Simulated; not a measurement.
Starting structure for a constructed model of the (000-1) surface of 4H silicon carbide, C-terminated, (√3x√3)R30° Sb adatom at T4 (bottom of the slab: 3 H on 3 bottom sites).

```xyz
28
Lattice="4.6411 2.6796 0.0000 -4.6411 2.6796 0.0000 0.0000 0.0000 28.0000" Properties=species:S:1:pos:R:3 pbc="T T T"
Si    -1.5470     0.8932     9.6412
Si     1.5470     0.8932     9.6412
Si     0.0000     3.5727     9.6412
C      0.0000     0.0000    10.2754
C     -1.5470     2.6796    10.2754
C      1.5470     2.6796    10.2754
Si     0.0000     0.0000    12.1741
Si    -1.5470     2.6796    12.1741
Si     1.5470     2.6796    12.1741
C     -3.0941     1.7864    12.8012
C      0.0000     1.7864    12.8012
C      3.0941     1.7864    12.8012
Si    -3.0941     1.7864    14.7059
Si     0.0000     1.7864    14.7059
Si     3.0941     1.7864    14.7059
C      0.0000     0.0000    15.3400
C     -1.5470     2.6796    15.3400
C      1.5470     2.6796    15.3400
Si     0.0000     0.0000    17.2388
Si    -1.5470     2.6796    17.2388
Si     1.5470     2.6796    17.2388
C     -1.5470     0.8932    17.8659
C      1.5470     0.8932    17.8659
C      0.0000     3.5727    17.8659
H     -1.5470     0.8932     8.1612
H      1.5470     0.8932     8.1612
H      0.0000     3.5727     8.1612
Sb     0.0000     0.0000    19.8388
```

Method: PBE (plane waves to 420 eV, PAW).

Set-up: 28 atoms, 11.7 Å thick at the start with caps and adatoms (thin: gaps and levels are the slab's own); mesh 6x6x1; 0.025 eV smearing; dipole correction on; 6 atoms held, the rest relaxed; held to the start's symmetry, so lower structures may exist; no spin, no spin-orbit, no U. Held atoms (counted from 1): 1, 2, 3, 4, 5, 6.

Task: Which atoms move most when this structure relaxes, how far, and what energy is gained?

Result: the energy falls by 1.39 eV. In PBE it is, or lies within 0.01 eV a 1x1 cell of, the lowest of the 2 structures of its composition computed so far; subsurface sites and larger cells were not tried. Moves over a fifth of the largest (Å, atoms counted from 1):

```csv
atom,Δx,Δy,Δz
Sb28,0.00,0.00,-0.33
Si19,0.00,0.00,-0.26
C16,0.00,0.00,-0.16
Si20,0.00,0.00,0.16
Si21,0.00,0.00,0.16
C22,0.10,-0.06,0.01
C23,-0.10,-0.06,0.01
C24,0.00,0.12,0.01
C17,0.00,0.00,0.07
C18,0.00,0.00,0.07
```

Path of the relaxation:

```
step  E − E_final (eV)
----  ----------------
1                1.387
2                0.351
3                0.041
4                0.000
5                0.000
6                0.000
7                0.000
```
